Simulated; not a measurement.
Where the default PAW files enter, the runs use the earlier of the program's two default sets.

Input:

```
CELL_PARAMETERS angstrom
      5.34932     0.00000     0.00000
      2.67466     4.80751     0.00000
      2.67466     0.00000     2.67466
ATOMIC_POSITIONS crystal
  Ti 0.00000 0.00000 0.00000
  Ti 0.75000 0.50000 0.50000
  O  0.95715 0.08570 0.50000
  O  0.20715 0.58570 0.00000
  O  0.79285 0.41430 0.00000
  O  0.54285 0.91430 0.50000
```

Space group of this cell: I4_1/amd, anatase. The cell is taken as given; by r2SCAN its mean pressure is -1.1 GPa.

These are r2SCAN (plane waves, PAW) values and carry that method's errors.

The current runs along the normal of the first two printed vectors; no spin-orbit coupling. Scaled by the factor s: both lengths across the current (ions clamped). The meshes follow the cell: 12×12×12 and 8×6 across at s = 0.98, 12×12×12 and 6×6 across at s = 1.00, 12×12×12 and 6×6 across at s = 1.02.

| s | mean pressure (GPa) | band gap (eV) |
|---|---|---|
| 0.98 | 8.8 | ? |
| 1.00 | -1.1 | 2.53 |
| 1.02 | -9.3 | 2.41 |

Q: Take the slope of the band gap against ln s from the two given rows, extrapolate to s = 0.98, and say what the run there gives.

A: Slope = (2.41 − 2.53) / ln 1.02 = -6.06 eV. The line gives 2.53 + (-6.06) × ln 0.98 = 2.65 eV. The run gives 2.61 eV, slightly under the line: the gap widens on compression, but by somewhat less than the line predicts.
